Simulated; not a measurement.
Checking a run of the unnamed code on a (001) slab of YN (cut from a parent of space group no. 225; 8 atoms in the cell). The aim is a self-consistent single point with DFT, PBE, plane waves, default PAW files.

Cell that was meant: a = 3.4843 Å, b = 4.9276 Å, c = 23.3451 Å, α = 90.00°, β = 90.00°, γ = 135.00°.

Part of the input:

Unnamed-code input:
```yaml
    - { symbol: Y, position: [1.000000, 0.500000, 0.342684] }
    - { symbol: Y, position: [0.000000, 0.000000, 0.657316] }
    - { symbol: Y, position: [1.000000, 0.500000, 0.552437] }
basis:
  ecutwfc: 125.0
kpoints:
  mp_grid:
    grid: [7, 7, 1]
```

Output (repeated stretches shortened):

```
   [... lines left out ...]
Symmetry: 16 space group operations
Space group: P4/nmm (ITA 129), of the structure as read, at distance tolerance 6.6e-5 Å
k-points: 10 of 49
Initial density: superposition of atomic densities (neutral atoms: chi_scale 0, normalization atom), corrected by the library's trained network
Initial wavefunctions: pseudopotential atomic-orbital guess
Eigensolver: davidson
Functional: x = pbe(κ = 0.804, μ = 0.2195149727645171), c = pbe(β = 0.06672455060314922)
SCF iter   1: F=—  HF=-16866.547637 eV  |F-HF|=—  |Δ(HF+E_count)|=         —  Δρ=1.38e-1  dr2=5.27e1  ethr=1.77e-3  ⟨swp⟩=16.0  Hψ=2557  notcnv=0
all-band conjugate gradients solve this SCF's bands
preconditioner: auto → LDOS
SCF iter   2: F=—  HF=-16853.297187 eV  |F-HF|=—  |Δ(HF+E_count)|=    1.33e1  S|Δr|=    0.00e0  Δρ=5.36e-2  dr2=8.74e0  ethr=1.77e-3  ⟨swp⟩=4.1  Hψ=1194  notcnv=0  defer=22
   [... lines left out ...]
SCF iter  10: F=—  HF=-16850.947965 eV  |F-HF|=—  |Δ(HF+E_count)|=   2.93e-7  S|Δr|=    0.00e0  Δρ=2.11e-5  dr2=1.11e-6  ethr=1.30e-8  ⟨swp⟩=2.0  Hψ=485  notcnv=0  defer=24
SCF iter  11: F=—  HF=-16850.947966 eV  |F-HF|=—  |Δ(HF+E_count)|=   9.68e-8  S|Δr|=    0.00e0  Δρ=1.44e-5  dr2=6.10e-7  ethr=1.74e-9  ⟨swp⟩=2.0  Hψ=539  notcnv=0  defer=24
SCF iter  12: F=-16850.947965 eV  HF=-16850.947965 eV  |F-HF|=8.56e-9  |Δ(HF+E_count)|=   1.11e-7  S|Δr|=    0.00e0  Δρ=2.51e-6  dr2=1.87e-8  ethr=1.56e-10  ⟨swp⟩=16.0  Hψ=2264  notcnv=0
SCF 1 converged in 12 iterations: F = -16850.947965 eV  dr2 = 1.87e-8
Stability not checked (fill_not_monotonic)
Free energy (F): -16850.947965 eV
Internal energy: -16850.945938 eV  (E = F + TS)
E sigma→0 (E₀):  -16850.947459 eV
Entropy (-TS):   -0.002027 eV (-0.253 meV/atom)
Fermi energy:    3.614605 eV
--- Forces (eV/Å), atoms counted from 1 ---
  atom   1  N      0.00000000     0.00000000    -0.41496250
  atom   2  N      0.00000000     0.00000000    -0.63178816
  atom   3  N      0.00000000     0.00000000     0.63178816
   [... lines left out ...]
  atom   8  Y      0.00000000     0.00000000     0.06349558
--- Stress (GPa, compression-positive) ---
        7.381318       0.000000       0.000000
        0.000000       7.381318       0.000000
        0.000000       0.000000       4.607698
  P = ⅓ Tr σ = 6.4568 GPa (64.568 kbar)
  The stress holds the Pulay correction. Without it, at fixed plane waves, as pw.x and ABINIT print it: P = -104.3399 GPa
```

**Question.** Is this run sound? If not, what is wrong?

**Answer.** The run is not sound. The fault is a basis or grid far too coarse for these potentials. Far below the cutoff that the potentials were made for, the basis cannot represent the orbitals near the nuclei, and energies, forces and above all the stress go wrong. To fix it, restore the cutoff that the potentials need and check convergence. The run converged in 12 iterations without an error; against the sound input the free energy rises by 11.5 eV/atom and the largest force goes from 0.510 to 0.639 eV/Å.

The sound input it was made from differs as follows (other fixes are possible):
```diff
-basis:
-  ecutwfc: 125.0
```

With that input, the run converged in 9 iterations: free energy E − TS (on the zero of these files) -16942.7196 eV; pressure averaged over the cell with its vacuum -2.88 GPa; largest force (vector length) 0.510 eV/Å (DFT, PBE, plane waves, default PAW files).

On the sound input: the starting cell comes from a database of computed structures (which also holds hypothetical and non-ambient phases and stackings), without a prior relaxation at this level. The slab is cut from that crystal, and its faces are unrelaxed. Its lattice was rescaled in the plane by a random factor within 2.5 % of one. Spin polarisation is off, though cut faces can carry moments.
